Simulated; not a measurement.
## Effect of uniaxial strain ε_zz = +2.00 % on MgO

The reference is MgO in the rock salt structure (space group Fm-3m, No. 225; a = 4.254 Å). Axes: x, y, z lie along the cube axes.

The change: uniaxial strain ε_zz = +2.00 %, all other strain components held at zero, atoms relaxed at fixed cell.

All numbers come from PBE, PAW, 420 eV (no spin-orbit coupling). Γ-centred 13×13×13 mesh, Fermi–Dirac width 0.05 eV.

* **Volume per atom**: 9.81 Å³ (base 9.62 Å³)
* **Shortest interatomic distance**: 2.127 Å (base 2.127 Å)
* **Energy relative to the base (free energy F)**: +3.0 meV/atom
* **Pressure (mean of the normal stresses, compression positive)**: -2.72 GPa (base 0.01 GPa)
* **Band gap**: 4.25 eV (base 4.46 eV)
* **Gap character**: direct at Γ (base direct at Γ)
* **Electron mass**: 0.33 mₑ (at Γ) (base 0.34 mₑ (at Γ))
* **Valence-band top at Γ (three highest levels, from the VBM)**: 0.00, -0.04, -0.04 eV (base 0.00, 0.00, 0.00 eV)
* **Stress (xx, yy, zz, yz, xz, xy; compression positive)**: (-1.72, -1.72, -4.71, 0.00, 0.00, 0.00) GPa

Masses are band curvatures over ±0.01 Å⁻¹ around the edge. Stability against distortions was not tested. k-point labels follow each cell's own Brillouin zone.
